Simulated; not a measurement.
A run: GaN with a change (tensor shear ε_xy = +0.57 %); PBE (PAW; 420 eV plane waves; spin-orbit coupling left out).

Input:

Input:
```yaml
crystal:
  lattice:
    - [0.0129632275, 2.2742504459, 2.2742504459]
    - [2.2742504459, 0.0129632275, 2.2742504459]
    - [2.2872136734, 2.2872136734, 0]
  atoms:
    - { symbol: Ga, position: [0, 0, 0] }
    - { symbol: N, position: [0.25, 0.25, 0.25] }
basis: { ecutwfc: 420, ecutrho_ratio: 4, xc_grid: 2, fft_grid_basis: typed }
kpoints: { mp_grid: { grid: [12, 12, 12] } }
hamiltonian:
  xc: pbe
  dispersion: none
  pseudopotentials: { kind: paw }
scf: { occupations: { method: fermi_dirac, width: 0.05 }, convergence: { dr2_threshold: 0.0000000002 } }
relax: { f_tol: 0.005, max_steps: 50 }
output: { forces: true, stress: true }
checkpoint: { write: state.ck, write_every: 1000 }
```

Output (explanatory and most iteration lines left out):

```
Relaxation: its limit of steps is 50 (relax.max_steps)
Pseudopotential: Ga, paw, valence charge 13
Pseudopotential: N, paw, valence charge 5
Crystal: 2 atoms, lattice volume = 23.525 Å³
Basis set: ecut = 420 eV, 459 PW (Γ), exchange–correlation on 48×48×48 points (8 copies of the dense FFT grid, shifted against one another)
Bands: 13, of which v1, the nominal top of the filled ones, is band 9 counted from 1 (8 counted from 0)
Symmetry: 4 space group operations
Space group: Imm2 (ITA 44), of the structure as read, at distance tolerance 2.9e-5 Å
k-points: 280 of 1728 (time reversal used)
Functional: x = pbe(κ = 0.804, μ = 0.2195149727645171), c = pbe(β = 0.06672455060314922)
SCF iter   1: F=—  HF=-4167.906036 eV  |F-HF|=—  |Δ(HF+E_count)|=         —  Δρ=6.70e-4  dr2=5.11e-5  ethr=1.77e-3  ⟨swp⟩=5.1  Hψ=19060  notcnv=0
SCF iter   2: F=—  HF=-4167.906311 eV  |F-HF|=—  |Δ(HF+E_count)|=   2.75e-4  Δρ=3.65e-4  dr2=1.37e-5  ethr=2.84e-7  ⟨swp⟩=2.6  Hψ=8621  notcnv=0
SCF 1 converged in 7 iterations: F = -4167.906359 eV  dr2 = 7.47e-11
relax step   1: F+E_penalty+E_count = -4167.90635867 eV  Δ(F+E_penalty+E_count) = +0.000e0 eV  max|allowed force component| = 8.210e-2 eV/Å  Δτ_max = 0.0000 Å  (7 SCF iters, accepted)
Crystal: 2 atoms, lattice volume = 23.525 Å³
SCF iter   1: F=—  HF=-4167.906510 eV  |F-HF|=—  |Δ(HF+E_count)|=         —  Δρ=2.32e-4  dr2=5.67e-6  ethr=3.12e-8  ⟨swp⟩=1.2  Hψ=14150  notcnv=0
SCF iter   2: F=—  HF=-4167.906511 eV  |F-HF|=—  |Δ(HF+E_count)|=   1.17e-6  Δρ=9.26e-5  dr2=6.85e-7  ethr=3.12e-8  ⟨swp⟩=2.0  Hψ=6076  notcnv=0
SCF 2 converged in 6 iterations: F = -4167.906513 eV  dr2 = 3.75e-12
relax step   2: F+E_penalty+E_count = -4167.90651270 eV  Δ(F+E_penalty+E_count) = -1.540e-4 eV  max|allowed force component| = 5.669e-2 eV/Å  Δτ_max = 0.0011 Å  (6 SCF iters, accepted)
Crystal: 2 atoms, lattice volume = 23.525 Å³
SCF iter   1: F=—  HF=-4167.906657 eV  |F-HF|=—  |Δ(HF+E_count)|=         —  Δρ=5.19e-4  dr2=2.83e-5  ethr=1.57e-6  ⟨swp⟩=2.0  Hψ=11770  notcnv=0
SCF iter   2: F=—  HF=-4167.906651 eV  |F-HF|=—  |Δ(HF+E_count)|=   5.94e-6  Δρ=2.06e-4  dr2=3.39e-6  ethr=1.57e-7  ⟨swp⟩=2.0  Hψ=8239  notcnv=0
SCF 3 converged in 6 iterations: F = -4167.906653 eV  dr2 = 1.61e-11
relax step   3: F+E_penalty+E_count = -4167.90665311 eV  Δ(F+E_penalty+E_count) = -1.404e-4 eV  max|allowed force component| = 7.712e-6 eV/Å  Δτ_max = 0.0025 Å  (6 SCF iters, accepted)
SCF converged after 6 iterations
Free energy (F): -4167.906653 eV
Internal energy: -4167.906653 eV  (E = F + TS)
E sigma→0 (E₀):  -4167.906653 eV
Fermi energy:    10.067388 eV
--- Forces (eV/Å), atoms counted from 1 ---
  atom   1  Ga     0.00000000    -0.00000000     0.00000533
  atom   2  N     -0.00000000     0.00000000    -0.00001010
--- Stress (GPa, compression-positive) ---
        0.017377      -1.655240      -0.000000
       -1.655240       0.017377       0.000000
       -0.000000       0.000000       0.003672
  P = ⅓ Tr σ = 0.0128 GPa (0.128 kbar)
--- Relaxed structure (3 steps of the walk, 3 accepted, 0 SCFs on fresh bases) ---
  atoms:
    - { symbol: Ga, position: [0.0007883773602577491, 0.0007883773602577489, -0.000788377360257749] }
    - { symbol: N, position: [0.24921162263974225, 0.24921162263974225, 0.2507883773602578] }
```

The cells carry an imposed strain or load. Whether these cells are dynamically stable was not tested. The cell was made from GaN in the zinc blende structure (space group F-43m, No. 216) by this change: tensor shear ε_xy = +0.57 %. This is not the structure that GaN has at room temperature and ambient pressure.
